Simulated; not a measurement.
Starting structure for H on the 1x1 (111) surface of fcc Pt, one in a 3x3 cell, started at the site 'bridge Pt-Pt (span 2.8 Å)'.

```xyz
37
Lattice="8.4216 0.0000 0.0000 -4.2108 7.2934 0.0000 0.0000 0.0000 26.0000" Properties=species:S:1:pos:R:3 pbc="T T T"
Pt     0.0000     1.6207     9.5649
Pt    -1.4036     4.0519     9.5649
Pt    -2.8072     6.4830     9.5649
Pt     2.8072     1.6207     9.5649
Pt     1.4036     4.0519     9.5649
Pt     0.0000     6.4830     9.5649
Pt     5.6144     1.6207     9.5649
Pt     4.2108     4.0519     9.5649
Pt     2.8072     6.4830     9.5649
Pt     1.4036     0.8104    11.8668
Pt     0.0000     3.2415    11.8668
Pt    -1.4036     5.6726    11.8668
Pt     4.2108     0.8104    11.8668
Pt     2.8072     3.2415    11.8668
Pt     1.4036     5.6726    11.8668
Pt     7.0180     0.8104    11.8668
Pt     5.6144     3.2415    11.8668
Pt     4.2108     5.6726    11.8668
Pt     0.0000     0.0000    14.1332
Pt    -1.4036     2.4311    14.1332
Pt    -2.8072     4.8622    14.1332
Pt     2.8072     0.0000    14.1332
Pt     1.4036     2.4311    14.1332
Pt     0.0000     4.8622    14.1332
Pt     5.6144     0.0000    14.1332
Pt     4.2108     2.4311    14.1332
Pt     2.8072     4.8622    14.1332
Pt     0.0000     1.6207    16.4351
Pt    -1.4036     4.0519    16.4351
Pt    -2.8072     6.4830    16.4351
Pt     2.8072     1.6207    16.4351
Pt     1.4036     4.0519    16.4351
Pt     0.0000     6.4830    16.4351
Pt     5.6144     1.6207    16.4351
Pt     4.2108     4.0519    16.4351
Pt     2.8072     6.4830    16.4351
H      0.7018     0.4052    17.4151
```

Computed with PBE (plane waves to 420 eV, PAW).

Model: 37-atom slab, 6.9 Å thick at the start under the adsorbate (thin: gaps and levels are the slab's own), 4x4x1 mesh, Fermi-Dirac 0.1 eV, dipole correction, 18 atoms held, the rest relaxed; start symmetry kept, larger cells not searched; no spin, no spin-orbit, no U, no dispersion correction. Held atoms (counted from 1): 1, 2, 3, 4, 5, 6, 7, 8, 9, 10, 11, 12, 13, 14, 15, 16, 17, 18.

Task: Which atoms move most when this structure relaxes, how far, and what energy is gained?

Result: the energy falls by 0.12 eV. At the end it is bonded to 3 Pt. In PBE it is, or lies within 0.03 eV of, the lowest of the starts that converged. Moves over a fifth of the largest (Å, atoms counted from 1):

| atom | Δx | Δy | Δz |
|---|---|---|---|
| H37 | 0.70 | 0.41 | -0.09 |

Path of the relaxation:

```tsv
step	E − E_final (eV)	largest force component (eV/Å)
1	0.118	0.589
3	0.053	0.049
4	0.051	0.026
6	0.043	0.068
8	0.025	0.100
10	0.011	0.105
11	0.005	0.139
13	0.000	0.003
```
